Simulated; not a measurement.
The reference is PbTiO$_{3}$ in the cubic perovskite structure (space group Pm-3m, No. 221; a = 3.935 Å). Axes: x, y, z lie along the cube axes.

Structures relaxed with r2SCAN, no spin-orbit coupling.

Base:

Simulated powder pattern, Co Kα, λ = 1.79026 Å (kinematic, ideal powder, no thermal factors, no anomalous dispersion; the 8 strongest lines at most, above 2 %, up to 2θ = 90°):

| 2θ (°) | I/Imax (%) | hkl |
|---|---|---|
| 26.30 | 41 | (100) |
| 37.53 | 100 | (110) |
| 46.41 | 29 | (111) |
| 54.12 | 29 | (200) |
| 61.15 | 20 | (210) |
| 67.72 | 39 | (211) |
| 80.09 | 18 | (220) |
| 86.07 | 11 | (221) |

After one change:

Simulated powder pattern, Co Kα, λ = 1.79026 Å (kinematic, ideal powder, no thermal factors, no anomalous dispersion; the 8 strongest lines at most, above 2 %, up to 2θ = 90°):

```json
[
 {"2θ (°)": "25.97", "I/Imax (%)": "42"},
 {"2θ (°)": "26.56", "I/Imax (%)": "20"},
 {"2θ (°)": "37.06", "I/Imax (%)": "52"},
 {"2θ (°)": "37.48", "I/Imax (%)": "100"},
 {"2θ (°)": "46.17", "I/Imax (%)": "44"},
 {"2θ (°)": "53.41", "I/Imax (%)": "30"},
 {"2θ (°)": "67.07", "I/Imax (%)": "40"},
 {"2θ (°)": "67.91", "I/Imax (%)": "19"}
]
```

Problem. What was done to the base?
(A) isotropic strain −0.68 %
(B) uniaxial strain ε_zz = −1.19 %
(C) biaxial strain +3.87 %, plane normal [110], relaxed out of plane
(D) biaxial strain +1.24 %, plane normal [001], relaxed out of plane

Solution. D, biaxial strain +1.24 %, plane normal [001], relaxed out of plane. Its volume per atom is 12.37 Å³ against 12.19 Å³, and its space group is P4/mmm (No. 123).

Stability against distortions was not tested. All final runs are without spin polarisation. Many cubic perovskites are stable only at high temperature; tilts and polar distortions were not tested. This is not the structure that PbTiO3 has at room temperature and ambient pressure.
